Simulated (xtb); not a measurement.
xtb 6.7.1, GFN1-xTB: Al(Me)(OH)2(OMe2) (COC.[CH3][Al]([OH])[OH]), 18 atoms. The geometry is a generated start, not checked to be a minimum at this level.

* **method**: GFN1-xTB
* **--acc**: 1 (default)
* **--etemp (K)**: 300 (default)
* **detailed input (--input)**: none: ANC optimiser, Lindh (1995) Hessian, microcycle=20, maxdispl=1.0, hlow=0.01 (default)
* **basis functions**: 56
* **valence electrons**: 44

```xyz
18

Al    -0.8018    -0.5914     0.7825
C     -0.7816     1.1346     1.8179
H      0.1818     1.6519     1.8289
H     -1.0211     0.9409     2.8656
H     -1.5196     1.8615     1.4738
O      0.0693    -1.8515     1.4305
H      0.4132    -2.5218     1.9981
O     -2.1551    -0.8148    -0.1572
H     -2.9748    -1.0685    -0.5499
C      1.7035    -0.7269    -1.0101
O      0.4712    -0.1346    -0.6941
C      0.1592     0.9807    -1.4874
H      2.5268    -0.0179    -0.8653
H      1.8208    -1.5696    -0.3343
H      1.7120    -1.0815    -2.0467
H      0.1078     0.7043    -2.5463
H      0.9015     1.7755    -1.3561
H     -0.8134     1.3291    -1.1499
```

The structure is relaxed from this start with --opt LEVEL for the levels crude, sloppy, loose, lax, normal, tight, vtight, extreme, once each. Up to the end of the extreme run atoms move by at most 0.67 Å along an axis.

Q: What is the loosest level that ends within 20 meV of the extreme run, and how many cycles does it take?

A: sloppy: 18 cycles against 88, ending 9.7 meV above.

```
level    cycles  energy above the extreme run (meV)  gradient norm (eV/Å)
-------  ------  ----------------------------------  --------------------
crude         5                                  60                  0.44
sloppy       18                                 9.7                  0.14
loose        18                                 9.7                  0.14
lax          21                                 8.5                 0.058
normal       38                                0.90                 0.028
tight        51                                0.18                0.0061
vtight       68                               0.037                0.0017
extreme      88                                   —               0.00087
```
